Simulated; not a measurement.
The reference is an 8-atom supercell of GaAs in the zinc blende structure (space group F-43m, No. 216; a = 5.746 Å) at its relaxed geometry.

Computed with PBE, no SOC, earlier PAW set.

Before the change:

| Item | Result |
|---|---|
| Mean distance from the defect site to its nearest host atoms | 2.49 Å |
| Pressure | -0.1 GPa |

The change: a neutral B on a Ga site, atoms relaxed at fixed cell, starting from a slightly rattled geometry.

Problem. Estimate the effect on the mean distance from the defect site to its nearest host atoms.

Solution. The mean distance from the defect site to its nearest host atoms drops by 0.224 Å, from 2.49 Å to 2.26 Å.

Problem. Estimate the effect on the pressure.

Solution. The pressure drops by 6.58 GPa to -6.6 GPa.

The cell is small, so the values are those of an ordered compound at a high defect concentration; dilute-limit values will differ. Seeded moments were not kept for B on a Ga site. The defect cell is spin-polarised and ends with 0.0 μB.
